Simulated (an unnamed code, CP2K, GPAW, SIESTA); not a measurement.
## a sheet of PtS2 (3 atoms in the cell) computed with different codes at matched settings

Band-structure calculation along Γ–M–K–Γ. Both gaps below are read on this path only. In this distorted cell the band edges lie off it, so the true gap is smaller: the 8 × 8 × 1 mesh gives 1.35 eV with the unnamed code.

```yaml
crystal:
  lattice:
    - [3.43474, 0.00000, 0.00000]
    - [-1.71737, 2.97457, 0.00000]
    - [0.00000, 0.00000, 16.79262]
  atoms:
    - { symbol: Pt, position: [0.98364, 0.99940, 0.49985] }
    - { symbol: S, position: [0.33761, 0.65825, 0.58182] }
    - { symbol: S, position: [0.67876, 0.34236, 0.41833] }
```

Shared settings, as the unnamed code writes them: kpoints.mp_grid.grid = 8 8 1; scf.occupations.method = gaussian; scf.occupations.width = 0.02 Ry. Potentials and cutoffs stand in the table.

| code | model | gap along the path (eV) | smallest direct gap (eV) | cutoff |
|---|---|---|---|---|
| SIESTA | GGA PBE, numerical atomic orbitals DZP, PseudoDojo PBE standard norm-conserving potentials (rewritten from UPF to PSML) | 1.33 | 1.66 | grid 300 Ry |
| GPAW | PBE, GPAW PAW datasets PBE (gpaw-data 1.0.1) | 1.36 | 1.62 | 600 eV |
| CP2K | PBE, GPW, DZVP-MOLOPT-SR-GTH basis, GTH-PBE potentials (GTH_POTENTIALS) | 1.45 | 1.74 | grid 500 Ry |
| unnamed code | PBE, default PAW files | 1.40 | 1.68 | default |

On the unnamed code's run: spin-orbit coupling is off.

The spread over the programs that give each value: gap along the path within 0.12 eV; smallest direct gap within 0.12 eV.

SIESTA and CP2K use small atom-centred bases, whose incompleteness enters pressures, forces and empty levels differently from a plane-wave cutoff.

The starting cell was generated: these elements placed on a structure prototype, without a prior relaxation; it need not be a known phase or ordering of this composition. Its atoms were displaced at random.

Left out of this page: Quantum ESPRESSO (not drawn, or without a comparable value).

Keys are those of the unnamed code.
